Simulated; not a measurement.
Defect: interstitial Rb in RbBr (Fm-3m), charge state +1. Level of theory: PBE, PAW (plane waves to 420 eV).

Settings: 64 host sites, the relaxed PBE lattice, the Γ point alone, smearing 0.01 eV, spin-restricted, no image-charge correction. Static, classical nuclei. The charge state is imposed; whether it is stable for some Fermi level was not computed. Sites that were not tried may lie lower.

Barriers: single points on a 2×2×2 k-point mesh shifted by half a step at the bands' geometries.

The step: a concerted move, in which Rb travels most. Atoms about the jump, Cartesian Å from the middle of the jump, before and after:

| atom | x0 | y0 | z0 | x1 | y1 | z1 |
|---|---|---|---|---|---|---|
| Rb1 | 0.00 | 0.00 | 1.74 | 0.00 | 0.00 | -1.74 |
| Br2 | -1.82 | 1.82 | -0.06 | -1.82 | 1.82 | 0.06 |
| Br3 | 1.81 | -1.81 | -0.07 | 1.81 | -1.81 | 0.07 |
| Rb4 | -2.06 | -2.05 | -0.30 | -2.06 | -2.05 | 0.31 |
| Rb5 | 2.05 | 2.06 | -0.31 | 2.05 | 2.06 | 0.30 |

Task: Where do these atoms stand at the saddle point, and how high is it?

Result: 
| atom | x | y | z |
|---|---|---|---|
| Rb1 | -0.03 | -0.02 | -0.01 |
| Br2 | -2.16 | 2.16 | 0.00 |
| Br3 | 2.15 | -2.16 | -0.01 |
| Rb4 | -2.39 | -2.38 | -0.01 |
| Rb5 | 2.34 | 2.35 | -0.01 |
It lies 0.48 eV above the start and 0.48 eV above the end. The saddle point's order was not checked, and it lies on a symmetry element of the cell, where a band can be held. Symmetry-equivalent saddle points exist between the same ends.
